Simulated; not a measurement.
Take RbCaH$_{3}$ in the cubic perovskite structure (space group Pm-3m, No. 221; a = 4.472 Å) as the base.

Levels (PAW): PBEsol (420 eV, spin-orbit coupling left out); PBEsol+SOC (420 eV, with spin-orbit coupling).

The geometry is relaxed with PBEsol.

| Item | Result |
|---|---|
| PBEsol lowest conduction level above the VBM at special points | M 3.05 eV; R 4.40 eV; X 5.65 eV; Γ 6.16 eV |
| PBEsol gap character | direct at M |
| PBEsol pressure | -0.01 GPa |

Q: How does going to PBEsol+SOC change the lowest conduction level above the VBM at special points, gap character and pressure?

A: The lowest conduction level above the VBM at special points becomes M 3.04 eV; R 4.33 eV; X 5.63 eV; Γ 6.15 eV (PBEsol: M 3.05 eV; R 4.40 eV; X 5.65 eV; Γ 6.16 eV); the gap character stays direct at M; the pressure is still -0.01 GPa.

Single points use the geometry relaxed with PBEsol. Differences between runs with and without spin-orbit coupling are approximate. Whether these cells are dynamically stable was not tested. Many cubic perovskites are stable only at high temperature; tilts and polar distortions were not tested.
